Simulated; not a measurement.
System: 1T (CdI2-type) MgBr2. Method: HSE06 (plane waves, PAW).

Run with plane-wave cutoff 500 eV, 6×6×4 k mesh (along the axes of the cell as run), gaussian smearing 0.02 eV, scalar-relativistic PAW data made under PBE.

Cell (relaxed at this level):

```xyz
3
Lattice="1.9272 -3.3380 0.0000 1.9272 3.3380 0.0000 0.0000 0.0000 7.1335" Properties=species:S:1:pos:R:3 pbc="T T T"
Mg     0.0000     0.0000     0.0000
Br     1.9272     1.1127     1.4915
Br     1.9272    -1.1127     5.6420
```

Question: Predict the band gap.

Answer: 
- band gap = 5.77 eV (on the SCF k mesh)

Note: the cell comes from a level without a dispersion term, which matters for the spacing of layers, chains or molecules; the volume lies 17 % above that of the published cell; the cell has widely spaced layers and the level no dispersion term, so their spacing and the moduli can rest on weak binding.

Spin–orbit coupling is not included.

Static lattice: no zero-point or thermal effects.

It cost roughly 18 core-minutes of CPU time.

The program is a code for electronic structure.
